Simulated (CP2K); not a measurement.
## Short convergence ladders for Sc (P-3m1, 2 atoms in the cell)

```
CELL_PARAMETERS angstrom
      3.31993     0.00000     0.00000
     -1.65996     2.87514     0.00000
      0.00000     0.00000     5.28581
ATOMIC_POSITIONS crystal
  Sc 0.33333 0.66667 0.25946
  Sc 0.66667 0.33333 0.75000
```

Base method: PBE, GPW, DZVP-MOLOPT-PBE-GTH basis, GTH-PBE potentials (POTENTIAL_UZH) (CP2K).

Base settings: CUTOFF = 600 Ry; REL_CUTOFF = 60 Ry; SMEAR/METHOD = FERMI_DIRAC; ELECTRONIC_TEMPERATURE = 1160.45 K; KPOINTS/SCHEME = MONKHORST-PACK 5 5 3; XC_FUNCTIONAL = PBE; Sc/BASIS_SET = DZVP-MOLOPT-PBE-GTH-q11; Sc/POTENTIAL = GTH-PBE-q11; METHOD = GPW; EPS_DEFAULT = 1e-10.

**Shifted k-point meshes**

Only quantities that move along the ladder and can be compared are tabulated.

| KPOINTS/SCHEME | free energy less the last step's (meV/atom) | pressure (GPa) | largest difference of a force vector from the last step's (eV/Å) |
|---|---|---|---|
| MACDONALD 2 2 1 0 0 0.5 | 269.18 | 5.17 | 0.373 |
| MACDONALD 3 3 2 0.1666666667 0.1666666667 0 | -12.55 | -0.63 | 0.092 |
| MACDONALD 5 5 3 0.1 0.1 0.1666666667 | -6.30 | -1.01 | 0.027 |
| MACDONALD 7 7 4 0.07142857143 0.07142857143 0 | 1.44 | -0.86 | 0.004 |
| MACDONALD 9 9 5 0.05555555556 0.05555555556 0.1 | -0.11 | -0.92 | 0.000 |
| MACDONALD 12 12 7 0 0 0.07142857143 | 0.00 | -0.92 | 0.000 |

Coarsest KPOINTS/SCHEME that holds the pressure within 0.2 GPa of the last step, with all finer ones: MACDONALD 5 5 3 0.1 0.1 0.1666666667; the step before is off by 0.29 GPa.

Coarsest KPOINTS/SCHEME that holds the free energy within 2 meV/atom of the last step, with all finer ones: MACDONALD 7 7 4 0.07142857143 0.07142857143 0; the step before is off by 6.3 meV/atom.

Coarsest KPOINTS/SCHEME that holds the forces within 0.005 eV/Å of the last step, with all finer ones: MACDONALD 7 7 4 0.07142857143 0.07142857143 0; the step before is off by 0.027 eV/Å.

**The k-point mesh at a smearing width of 0.05 eV**

In this ladder: ELECTRONIC_TEMPERATURE = 580.23 K. Moved along: GAMMA_CENTERED.

The second cell is the first with its lattice scaled by 0.98.

Only quantities that move along the ladder and can be compared are tabulated.

```tsv
KPOINTS/SCHEME	free energy less the last step's (meV/atom)	energy of the compressed cell less the first (meV/atom)	pressure (GPa)	largest difference of a force vector from the last step's (eV/Å)
MONKHORST-PACK 4 4 2	-13.20	9.48	-0.74	0.012
MONKHORST-PACK 5 5 3	17.47	9.65	-0.65	0.010
MONKHORST-PACK 6 6 3	5.32	4.34	-1.12	0.008
MONKHORST-PACK 9 9 5	-0.89	5.74	-1.05	0.001
MONKHORST-PACK 10 10 6	0.00	5.47	-1.06	0.000
```

Coarsest KPOINTS/SCHEME that holds the free energy within 2 meV/atom of the last step, with all finer ones: MONKHORST-PACK 9 9 5; the step before is off by 5.3 meV/atom.

Coarsest KPOINTS/SCHEME that holds the pressure within 0.1 GPa of the last step, with all finer ones: MONKHORST-PACK 6 6 3; the step before is off by 0.41 GPa.

Coarsest KPOINTS/SCHEME that holds the forces within 0.005 eV/Å of the last step, with all finer ones: MONKHORST-PACK 9 9 5; the step before is off by 0.008 eV/Å.

Two neighbours can agree and both be off: MONKHORST-PACK 4 4 2 and MONKHORST-PACK 5 5 3 differ by 0.17 meV/atom in the energy of the compressed cell less the first, yet lie about 4.2 meV/atom from the last step.

On the base run: the starting cell has typed, rounded lattice constants, without a prior relaxation at this level. Its lattice was rescaled by up to half a per cent. One atom was moved a little off its site on purpose. Values carry the incompleteness of an atom-centred basis. Without a gap this mesh is coarse (it stands for a supercell whose shortest vector is 16 Å).
